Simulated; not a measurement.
# KNbO3: uniaxial strain ε_yy = +0.73 %

The reference is KNbO3 (space group P4mm, No. 99; a = 3.992 Å, c = 4.229 Å). Axes: x, y, z lie along a, b, c of the conventional cell.

The change: uniaxial strain ε_yy = +0.73 %, all other strain components held at zero; the atoms relax in the strained cell.

Computed with DFT with PBE, PAW potentials and a 420 eV plane-wave cutoff, without spin-orbit coupling, earlier PAW set. Settings: 8×8×8 k-points, 0.05 eV Fermi–Dirac smearing.

- Volume per atom = 13.58 Å³ (base 13.48 Å³)
- Space group = Pmm2 (No. 25) (base P4mm (No. 99))
- Shortest interatomic distance = 1.832 Å (base 1.832 Å)
- Energy relative to the base (free energy F) = +0.7 meV/atom
- Pressure (mean of the normal stresses, compression positive) = -1.12 GPa (base 0.00 GPa)
- Band gap = 1.58 eV (base 1.60 eV)
- Gap character = indirect, R → Γ
- Smallest direct gap = 2.44 eV (base 2.48 eV)
- Largest internal atomic displacement = 0.010 Å
- Stress (xx, yy, zz, yz, xz, xy; compression positive) = (-0.59, -2.30, -0.46, 0.00, 0.00, 0.00) GPa

Cost of the whole job for the changed cell (relaxation, final SCF and bands): roughly 50 core-seconds.

Whether these cells are dynamically stable was not tested. This is not the structure that KNbO3 has at room temperature and ambient pressure. k-point labels follow each cell's own Brillouin zone.
